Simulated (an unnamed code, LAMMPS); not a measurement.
Liquid Al, 864 atoms, one frame of classical dynamics at 1300 K, cell scaled from the potential's lattice parameter to the PBE one and held. Cell 25.21 × 25.21 × 25.21 Å, Al864, 864 atoms. Prepared with LAMMPS with Mendelev's EAM (Al_mm.eam.fs): 30 ps at 1300 K at fixed volume, last frame. 

Basis: localised support functions (accuracy medium) on a full density matrix. k-points: zone centre alone; occupations: Fermi-Dirac, 0.11 eV; spin polarisation not allowed. Spin-orbit coupling is left out.

**Question.** Give the energy and bonding at the level PBE, support functions at accuracy medium on the grid of 420 eV (unnamed code).

**Answer.** 
- energy of this one frame (with the electrons' smearing term) over the static perfect crystal, per atom: 0.367 eV/atom
- coordination (neighbours within 2.960 Å): 0.2 % 2-fold, 5.1 % 3-fold, 14.6 % 4-fold, 25.3 % 5-fold, 27.9 % 6-fold, 17.8 % 7-fold, 6.7 % 8-fold, 2.2 % 9-fold, 0.1 % 10-fold
- Al-Al bonds, mean ± spread: 2.699 ± 0.172 Å
- bond angles, mean ± spread: 99.5° ± 32.2°
- pressure (static part): 4.16 GPa
